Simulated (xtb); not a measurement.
xtb 6.7.1, GFN2-xTB: Nb(NtBu)(Me)(OSiH3)2 (CC(C)(C)[N]=[Nb]([CH3])([O][SiH3])[O][SiH3]), 29 atoms. The geometry is a generated start, not checked to be a minimum at this level.

| Property | Value |
|---|---|
| run flags | --grad |
| method | GFN2-xTB |
| --acc | 1 (default) |
| --etemp (K) | 300 (default) |
| basis functions | 80 |
| valence electrons | 68 |

```xyz
29

Nb     1.1863    -0.4442     0.5171
N     -0.3487     0.1733    -0.0953
C     -1.5400     0.5756    -0.7477
C     -2.7186     0.4299     0.2278
C     -1.3927     2.0341    -1.2150
C     -1.7266    -0.3604    -1.9570
H     -3.6562     0.6762    -0.2638
H     -2.7554    -0.5952     0.5912
H     -2.5699     1.0933     1.0765
H     -2.2564     2.3432    -1.7974
H     -1.2886     2.6824    -0.3484
H     -0.4926     2.1212    -1.8205
H     -2.6189    -0.0976    -2.5182
H     -0.8524    -0.2803    -2.6033
H     -1.8067    -1.3870    -1.6020
C      0.9256     0.3478     2.6636
H      0.1298    -0.1901     3.1901
H      0.6974     1.4202     2.6884
H      1.8734     0.1804     3.1940
O      0.9928    -2.3116     0.8314
Si     0.6398    -3.8784     0.9292
H     -0.6831    -3.9969     1.5613
H      1.6780    -4.5255     1.7467
H      0.6423    -4.4155    -0.4421
O      2.5770     0.7004    -0.0989
Si     3.6214     1.7183    -0.7829
H      3.6214     1.4357    -2.2301
H      4.9497     1.4643    -0.2036
H      3.1720     3.0865    -0.4910
```

Charge 0 and multiplicity 1 are set for this test and not shown to be the ground state.

One run each on 1 thread. Values of broydamp tried: 0.02, 0.05, 0.1, 0.2, 0.4 (default), 0.6, 0.8, 1.

Q: Which value of broydamp needs the fewest SCC iterations, and what happens away from it?

A: Fewest SCC iterations: 0.1 with 19. The count rises to 54 at 0.8. All converge to one solution.

| broydamp | SCC iterations | end |
|---|---|---|
| 0.02 | 40 | same solution |
| 0.05 | 31 | same solution |
| 0.1 | 19 | same solution |
| 0.2 | 21 | same solution |
| 0.4 (default) | 26 | same solution |
| 0.6 | 33 | same solution |
| 0.8 | 54 | same solution |
| 1 | 53 | same solution |
